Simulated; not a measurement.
**Worked example: self-consistent single point of Ge2W (I4mm, 3 atoms in the cell) in the unnamed code**

Computed with PBEsol, PAW files made with PBE (plane waves; the unnamed code).

Input as run:

Unnamed-code input:
```yaml
# Ge2W
crystal:
  lattice:
    - [-1.670601, 1.670601, 4.109244]
    - [1.670601, -1.670601, 4.109244]
    - [1.670601, 1.670601, -4.109244]
  atoms:
    - { symbol: Ge, position: [0.343674, 0.343674, 0.000000] }
    - { symbol: Ge, position: [0.662410, 0.662410, 0.000000] }
    - { symbol: W, position: [0.000000, 0.000000, 0.000000] }
basis:
  ecutwfc: 420.0 eV
kpoints:
  mp_grid: { grid: [8, 8, 8] }
hamiltonian:
  xc: pbesol
  pseudopotentials: { paw: { folder: ./paw }, kind: paw }
scf:
  occupations: { method: gaussian, width: 0.1 eV }
output:
  forces: true
  eigenvalues: true
  stress: true
```

The program printed (abridged):

```
WARN dft: RAYON_NUM_THREADS=1 ignored (pool sized by the plan → 1); use --threads N
basis.fft_grid_basis auto: the FFT boxes are laid along the combinations [[1, 0, 1], [0, 1, 1], [0, 0, 1]] of the cell's own vectors, 3.341, 3.341 and 4.740 Å …
Pseudopotentials: kind: paw
Pseudopotential: Ge, paw, valence charge 14
Pseudopotential: W, paw, valence charge 14
Crystal: 3 atoms, lattice volume = 45.874 Å³
Basis set: ecut = 420 eV, 897 PW (Γ), FFT grids on a1+a3, a2+a3, a3, exchange–correlation on 48×48×64 points (8 copies of the dense FFT grid, shifted against one another)
Bands: 26, of which v1, the nominal top of the filled ones, is band 21 counted from 1 (20 counted from 0)
Symmetry: 8 space group operations
Space group: I4mm (ITA 107), of the structure as read, at distance tolerance 3.6e-5 Å
k-points: 59 of 512 (time reversal used)
PAW frozen core: Ge, regenerated for the run's functional, and the local potential with it
PAW frozen core: W, regenerated for the run's functional, and the local potential with it
Initial density: superposition of atomic densities (chi_scale 0.1, normalization cell, long waves kept (reshape's long-wave potential 0.00 eV rms))
Initial wavefunctions: pseudopotential atomic-orbital guess
Eigensolver: davidson
Functional: x = pbesol(κ = 0.804, μ = 0.12345679012345678), c = pbesol(β = 0.046)
SCF iter   1: F=—  HF=-18765.028507 eV  |F-HF|=—  |Δ(HF+E_count)|=         —  Δρ=5.36e-2  dr2=1.56e0  ethr=3.10e-3  ⟨swp⟩=5.1  Hψ=5684  notcnv=0
all-band conjugate gradients solve this SCF's bands
preconditioner: auto → Kerker (q_TF=auto, 2.688 Å⁻¹)
SCF iter   2: F=—  HF=-18764.722158 eV  |F-HF|=—  |Δ(HF+E_count)|=   3.06e-1  Δρ=2.75e-2  dr2=2.57e-1  ethr=3.10e-3  ⟨swp⟩=2.0  Hψ=2272  notcnv=0  defer=45
SCF iter   3: F=—  HF=-18764.654822 eV  |F-HF|=—  |Δ(HF+E_count)|=   6.73e-2  Δρ=7.16e-3  dr2=1.35e-2  ethr=6.12e-4  ⟨swp⟩=2.3  Hψ=2551  notcnv=0  defer=47
SCF iter   4: F=—  HF=-18764.652897 eV  |F-HF|=—  |Δ(HF+E_count)|=   1.93e-3  Δρ=1.96e-3  dr2=2.10e-3  ethr=3.22e-5  ⟨swp⟩=2.0  Hψ=2118  notcnv=0  defer=47
SCF iter   5: F=—  HF=-18764.651385 eV  |F-HF|=—  |Δ(HF+E_count)|=   1.51e-3  Δρ=7.25e-4  dr2=2.12e-4  ethr=5.00e-6  ⟨swp⟩=2.0  Hψ=2476  notcnv=0  defer=47
SCF iter   6: F=—  HF=-18764.651310 eV  |F-HF|=—  |Δ(HF+E_count)|=   7.47e-5  Δρ=1.41e-4  dr2=1.60e-5  ethr=5.06e-7  ⟨swp⟩=3.0  Hψ=2679  notcnv=0  defer=47
SCF iter   7: F=—  HF=-18764.651305 eV  |F-HF|=—  |Δ(HF+E_count)|=   4.31e-6  Δρ=3.58e-5  dr2=8.32e-7  ethr=3.80e-8  ⟨swp⟩=2.0  Hψ=1791  notcnv=0  defer=47
SCF iter   8: F=-18764.651305 eV  HF=-18764.651305 eV  |F-HF|=3.97e-8  |Δ(HF+E_count)|=   3.00e-7  Δρ=7.61e-6  dr2=4.63e-8  ethr=2.38e-10  ⟨swp⟩=7.9  Hψ=6484  notcnv=0
SCF 1 converged in 8 iterations: F = -18764.651305 eV  dr2 = 4.63e-8
SCF converged after 8 iterations
Free energy (F): -18764.651305 eV
Harris-Foulkes:  -18764.651305 eV  (|F-HF|=3.97e-8)
Internal energy: -18764.648039 eV  (E = F + TS)
E sigma→0 (E₀):  -18764.649672 eV
Entropy (-TS):   -0.003266 eV (-1.089 meV/atom)
Fermi energy:    17.234046 eV
--- Per-component energies (eV) ---
  E_band       = -217.868185
  E_kinetic    = 611.456340
  E_local      = -4015.409234  (includes V_loc(G=0)·N_el)
  E_nonlocal   = 417.761702
  E_hartree    = 1941.320228
  E_xc         = -410.224285
  E_vxc        = -364.424732  (∫ρ·V_xc dr)
  E_paw        = -12397.509883  (= ΣΔE_a)
  E_vpaw       = -749.884534  (= ΣTr[D̂ρ^β])
  E_aug_tail   = 0.000179  (compensation charges beyond the density's cutoff)
  E_ewald      = -4914.100819
  E_core_change = 2.057733  (= ΣΔE_core)
  E_smearing   = -0.003266  (= −TS)
  E_closure    = -0.000000  (closes the sum)
  Σ components = -18764.651305   (vs F -18764.651305, Δ=0.00e0)
--- Forces (eV/Å), atoms counted from 1 ---
  atom   1  Ge    -0.00000000    -0.00000000    -0.55504936
  atom   2  Ge     0.00000000     0.00000000     0.33671740
  atom   3  W      0.00000000    -0.00000000     0.21832929
  max |Σ_I F_I| component: 2.67e-6 eV/Å
--- Stress (GPa, compression-positive) ---
       -4.695602       0.000000      -0.000000
        0.000000      -4.695602       0.000000
       -0.000000       0.000000      -2.379206
  P = ⅓ Tr σ = -3.9235 GPa (-39.235 kbar)
  The stress holds the Pulay correction. Without it, at fixed plane waves, as pw.x and ABINIT print it: P = -3.9910 GPa
--- Band table (eV; the first three rows and the last of 59) ---
  k-point 0: bands = ["-56.7774", "-20.9972", "-20.9972", "-20.9808", "-7.5413", "-7.5346", "-7.5310", "-7.4950", "-7.4950", "-7.4669", "-7.4669", "-7.4619", "-7.4559", "-7.4146", "3.2815", "10.8803", "12.2775", "14.3504", "14.7977", "14.7977", [...]
  k-point 1: bands = ["-56.7762", "-21.0169", "-21.0151", "-20.9768", "-7.5512", "-7.5354", "-7.5228", "-7.5000", "-7.4935", "-7.4725", "-7.4716", "-7.4536", "-7.4463", "-7.4108", "3.7434", "11.2826", "11.6631", "13.9670", "14.4190", "15.6996", [...]
  k-point 2: bands = ["-56.7732", "-21.0617", "-21.0581", "-20.9677", "-7.5783", "-7.5379", "-7.5147", "-7.5054", "-7.4809", "-7.4761", "-7.4694", "-7.4415", "-7.4368", "-7.3986", "5.0186", "11.0260", "11.7259", "12.5293", "14.2559", "14.7071", [...]
  k-point 58: bands = ["-56.7774", "-20.9974", "-20.9974", "-20.9882", "-7.6160", "-7.5464", "-7.5464", "-7.5427", "-7.5244", "-7.4448", "-7.4246", "-7.4173", "-7.4173", "-7.3963", "5.4059", "5.9892", "14.1161", "15.4645", "16.5670", "16.5670", [...]
```

The run converged in 8 iterations.

The starting cell comes from a database of computed structures (which also holds hypothetical and non-ambient phases and stackings), without a prior relaxation at this level. Its lattice was rescaled by up to half a per cent. One atom was moved a little off its site on purpose, which lowers the space group from I4/mmm to the I4mm given above. Spin-orbit coupling is off. Spin polarisation is off. With a pressure of about -4 GPa the cell is away from its equilibrium volume at this level. The unnamed code's pressure includes its estimate of the finite-basis (Pulay) stress.
